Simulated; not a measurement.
## Energy of one spin order of Ni (fcc, Fm-3m) over another: levels of theory

We look at the energy of one spin order of Ni (fcc, Fm-3m) over another. The value is E(A) − E(B), in meV per atom.

A: Ni (fcc, Fm-3m), 1 atom in the cell; spin state with PBE: run without spin. Conventional cell: a = b = c = 3.515 Å, α = β = γ = 90.00°.

B: Ni (fcc, Fm-3m), 1 atom in the cell; spin state with PBE: net moment 0.6 μB a cell.
```
CELL_PARAMETERS angstrom
      0.00000     1.76046     1.76046
      1.76046     0.00000     1.76046
      1.76046     1.76046     0.00000
ATOMIC_POSITIONS crystal
  Ni 0.00000 0.00000 0.00000
```

Setting: static, neutral cells (PAW) whose structures rest at the PBE level. The program runs with its PAW set soft_1. Other levels take these structures, unless marked own geometry. The lattices are those relaxed with PBE, so at other levels the solids can be strained, which can shift the values either way. Energies are extrapolated to zero smearing from a Fermi-Dirac width of 0.1 eV. A dispersion term (D3(BJ), or D4 for r2SCAN) was computed beside these levels and is taken off wherever the name lacks it. No search over spin orders was made beyond those shown.

```csv
Method,value (meV/atom)
PBE,53
PBE+D3(BJ),50
LDA,36
PBEsol,?
RPBE,58
r2SCAN+D4,121
r2SCAN (own geometry),117
```

**Question.** Fill in the missing entries.

**Answer.** 
- PBEsol, value (meV/atom): 47

The levels span 85 meV/atom, from LDA (36) to r2SCAN+D4 (121).

Rough cost of one single point on cell B, against PBEsol's on the same shared machine and with each level's own mesh and cutoff: r2SCAN about 4 times.
